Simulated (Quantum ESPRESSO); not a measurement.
# Variants of one calculation on Zn₃CdSe₄ (P-43m, 8 atoms in the cell)

```cif
data_CdSe4Zn3
_chemical_formula_sum 'Zn3 Cd1 Se4'
_space_group_name_H-M_alt 'P-43m'
_space_group_IT_number 215
_space_group_name_Hall 'P -4 2 3'
_cell_length_a 5.78113
_cell_length_b 5.78113
_cell_length_c 5.78113
_cell_angle_alpha 90.000
_cell_angle_beta 90.000
_cell_angle_gamma 90.000
loop_
_atom_site_label
_atom_site_type_symbol
_atom_site_symmetry_multiplicity
_atom_site_Wyckoff_symbol
_atom_site_fract_x
_atom_site_fract_y
_atom_site_fract_z
_atom_site_occupancy
Zn1 Zn 3 c 0.00000 0.50000 0.50000 1
Cd1 Cd 1 a 0.00000 0.00000 0.00000 1
Se1 Se 4 e 0.26150 0.26150 0.26150 1
```

Base run A: PBEsol, GBRV 1.5 ultrasoft (PBESOL) pseudopotentials (Quantum ESPRESSO), self-consistent single point.

Its settings: ecutwfc = 50 Ry; ecutrho = 250 Ry; occupations = smearing; smearing = gaussian; degauss = 0.0036749 Ry; potentials = {Zn: zn_pbesol_v1.uspp.F.UPF, Cd: cd_pbesol_v1.uspp.F.UPF, Se: se_pbesol_v1.uspp.F.UPF}; K_POINTS = automatic 3 3 3 0 0 0; conv_thr = 1e-10 Ry; mixing_beta = 0.3.

The starting cell comes from a database of computed structures (which also holds hypothetical and non-ambient phases and stackings), without a prior relaxation at this level.

ΔF is the free energy per atom less that of run A. A dash stands where there is no value to compare (another energy zero or no entropy term, no result, no spin, no clean gap, or a mesh too coarse for one). Absolute energies have different zeros for different potentials, functionals, Hubbard and dispersion terms and are not compared across them.

Runs B sample the zone with one or two k-points, far too few for so small a cell.

| run | change | ΔF (meV/atom) | pressure (GPa) | largest force (eV/Å) | k-points |
|---|---|---|---|---|---|
| A | base | 0.00 | -1.24 | 0.015 | 4 |
| B | K_POINTS: automatic 3 3 3 0 0 0 → automatic 1 1 1 1 1 1 | 723.1 | 4.39 | 0.017 | 1 |
| C | nosym: default → true | 0.00 | -1.24 | 0.015 | 14 |
| D | lattice scaled by 0.97; ecutwfc: 50 Ry → 30 Ry; ecutrho: 250 Ry → 150 Ry | 330.4 | -12.90 | 0.042 | 4 |
| E | HUBBARD: default → ortho-atomic; U Zn-3d 2 eV [PBEsol+U] | – | -1.09 | 0.034 | 4 |
| F | nbnd: default → 80 | 0.00 | -1.25 | 0.015 | 4 |
| G | mixing_ndim: default → 12 | 0.00 | -1.25 | 0.015 | 4 |
| H | ecutrho: 250 Ry → 400 Ry; pseudopotentials: {Zn: zn_pbesol_v1.uspp.F.UPF, Cd: cd_pbesol_v1.uspp.F.UPF, Se: se_pbesol_v1.uspp.F.UPF} → {Zn: Zn_pbe_v1.uspp.F.UPF, Cd: Cd.pbe-dn-rrkjus_psl.0.3.1.UPF, Se: Se_pbe_v1.uspp.F.UPF}; input_dft: default → pbesol | – | -1.38 | 0.023 | 4 |
| I | mixing_beta: 0.3 → 0.5 | 0.00 | -1.25 | 0.015 | 4 |
| J | occupations: smearing → tetrahedra_lin; smearing: gaussian → default; degauss: 0.0036749 Ry → default | 0.00 | -1.24 | 0.015 | 4 |

Run D against A: The free energy goes up by 330 meV/atom, the pressure goes from -1.24 to -12.90 GPa, the largest force goes from 0.015 to 0.042 eV/Å and the gap on the mesh goes from 0.905 to 1.239 eV. Squeezing the cell alone would raise the pressure. Its fall is an artefact of the 30 Ry cutoff, which is too low for these potentials (Pulay stress) and also raises the energy, so neither change measures the compression.

Run B against A: The free energy goes up by 723 meV/atom, the pressure goes from -1.24 to 4.39 GPa and the largest force moves little (0.015 to 0.017 eV/Å).
